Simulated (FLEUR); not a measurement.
Worked example: self-consistent single point of Fe2Si (I4mm, 3 atoms in the cell) in FLEUR.

Level of theory: PBEsol, all-electron FLAPW (FLEUR), scalar-relativistic valence.

```xyz
3
Lattice="-1.3434 1.3434 4.4392 1.3434 -1.3434 4.4392 1.3434 1.3434 -4.4392" Properties=species:S:1:pos:R:3 pbc="T T T"
Fe     0.0000     0.0000     3.0654
Fe     0.0000     0.0000     5.8630
Si     0.0000     0.0000     0.0000
```
Moments meant for the start (each program seeds them in its own way; μB, in the order of the atoms Fe Fe Si): 4.0 4.0 0.0.

Reference input (self-consistent single point, DFT, PBEsol, all-electron FLAPW (FLEUR), scalar-relativistic valence): Kmax = 3.6 1/bohr; GmaxXC = 14.4 1/bohr; xcFunctional = PBEs; jspins = 2; l_soc = F; mode = hist; fermiSmearingEnergy = 0.00367493 Htr; mesh (inpgen div1-3) = 8 8 8; inpgen gamma flag = true; Gmax = 14.4 1/bohr; numbands = 0; maxIterBroyd = 15. This run's input differs from it in these lines:

```diff
@@ -16,3 +16,3 @@
 &exco xctyp='PBEs' /
-&kpt div1=8 div2=8 div3=8 gamma=t /
+&kpt div1=6 div2=6 div3=6 gamma=t /
 &end /
@@ -36,3 +36,3 @@
    <cell>
-      <bzIntegration valenceElectrons="36.0" mode="hist" fermiSmearingEnergy="0.00367493">
+      <bzIntegration valenceElectrons="36.0" mode="hist" fermiSmearingEnergy="0.01102480">
          <kPointListSelection listName="default-1"/>
```

Output, abridged:

```
 Iteration:     1   Distance:      42.22843529 me/bohr^3
 Iteration:     2   Distance:      40.67478611 me/bohr^3
 Iteration:     3   Distance:      31.26147296 me/bohr^3
 Iteration:     4   Distance:      23.55248223 me/bohr^3
 Iteration:     5   Distance:       9.34342251 me/bohr^3
   [... 91 lines left out ...]
 Iteration:    97   Distance:       0.00007158 me/bohr^3
 Iteration:    98   Distance:       0.00006924 me/bohr^3
 Iteration:    99   Distance:       0.00006960 me/bohr^3
 Iteration:   100   Distance:       0.00006957 me/bohr^3
 Run finished successfully
 Stop message:
   all done

[file out, last iteration]
             iter=    100
[...]
          total density-effective poten   -4.4872256874E+03
          total charge density-energy d   -1.2993350437E+02
 Updated energy parameters for spin:           1
 Updated energy parameters for spin:           2
[...]
 fermi energy and band-weighting factors:

[...]
   [... lines left out ...]
          first approx. to ef    (T=0)  :   0.456667 htr   (energy of the highest occ. eigenvalue)
FERHIS:  Fermi-Energy by histogram:
          bandgap                     :   0.000011 htr
          charge neutrality (T=0)     :   0.064815    (zero if the highest occ. eigenvalue is "entirely" occupied)
     EF_NEWTON:  Adjust Fermi-Energy by Newton-Method.
 Direct bandgap for spin            1 :    8.6045167865512751E-003  Htr
 Direct bandgap for spin            2 :    8.6058850597149350E-003  Htr
 ---->    free energy=                     -2832.8415206552 htr
   [... lines left out ...]
                       FX_TOT= 0.000000 FY_TOT= 0.000000 FZ_TOT=-0.005921
 TOTAL FORCE FOR ATOM TYPE=  2  X=  0.000   Y=  0.000   Z= -5.698
                       FX_TOT= 0.000000 FY_TOT= 0.000000 FZ_TOT= 0.000816
 TOTAL FORCE FOR ATOM TYPE=  3  X=  0.000   Y=  0.000   Z=  0.000
                       FX_TOT= 0.000000 FY_TOT= 0.000000 FZ_TOT= 0.005188
No new postions, force convergence required= 0.00001; max force distance= 0.00000
---->    distance of charge densities for spin  1                 it=  100:     0.000038 me/bohr**3
---->    distance of charge densities for spin  2                 it=  100:     0.000033 me/bohr**3
---->    distance of charge densities for it=  100:     0.000017 me/bohr**3
---->    distance of spin densities for it=  100:     0.000070 me/bohr**3
GENERALIZED ANDERSON MIXING: alpha=   0.05000 History-length=1
     ******* it=100  is completed********
```

The run ended unconverged after 100 iterations: the density distance was still above the threshold of 0.00001 me/bohr^3. The iron moments had vanished, so the energy and forces above belong to a non-magnetic state. The reference input, with its denser mesh and smaller smearing, converged to a ferromagnetic state with 2.24 μB per cell.

The starting cell comes from a database of computed structures (which also holds hypothetical and non-ambient phases and stackings), without a prior relaxation at this level. Its lattice was rescaled by up to half a per cent. One atom was moved a little off its site on purpose. Values depend on the basis (sphere radii, cutoffs, local orbitals), which need not be converged.

Cost on one core of a shared machine: roughly 8 min.
